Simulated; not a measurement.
Nb: alloy series

Consider Nb in the bcc (W type) structure (space group Im-3m, No. 229; a = 3.303 Å).

The other end (x = 1) is Zr in the bcc (W type) structure (space group Im-3m, No. 229; a model cell): 22.94 Å³/atom, gap zero; this end may not be an ambient phase.

Zr replaces a fraction x of Nb; each row is one arrangement (x, atoms in the cell, starting space group or random), fully relaxed.

Method: r2SCAN, spin-orbit coupling left out.

Notes on the quantities. deviation of the volume from the linear: Vegard-type) interpolation; mixing energy: to 0.01 eV only: unlike meshes or grids.

```tsv
variant	deviation of the volume from the linear	mixing energy	density	shortest interatomic distance
base	–	–	8.56 g/cm³	286.0 pm
x(Zr) = 0.25, 4 atoms, Fm-3m	-1.1 %	+0.06 eV/atom	8.07 g/cm³	291.4 pm
x(Zr) = 0.25, 4 atoms, P4/mmm	+0.2 %	+0.03 eV/atom	7.97 g/cm³	283.1 pm
x(Zr) = 0.333, 3 atoms, I4/mmm	+0.4 %	+0.01 eV/atom	7.77 g/cm³	277.2 pm
x(Zr) = 0.5, 4 atoms, Fd-3m	-1.6 %	+0.06 eV/atom	7.58 g/cm³	297.0 pm
x(Zr) = 0.75, 4 atoms, P4/mmm	-1.0 %	+0.06 eV/atom	7.08 g/cm³	303.3 pm
x(Zr) = 0.75, 4 atoms, Cmmm	-0.3 %	+0.04 eV/atom	7.03 g/cm³	288.0 pm
```

Each cell is one ordered arrangement of few atoms, which overstates ordering effects compared with a random alloy. Stability against distortions was not tested. All final runs are without spin polarisation. An odd electron count without spin: ZrNb3 and Zr3Nb. ZrNb3, ZrNb and Zr3Nb have a high density of states at the Fermi level and may be magnetic at this level. This is not the structure that Zr has at room temperature and ambient pressure.
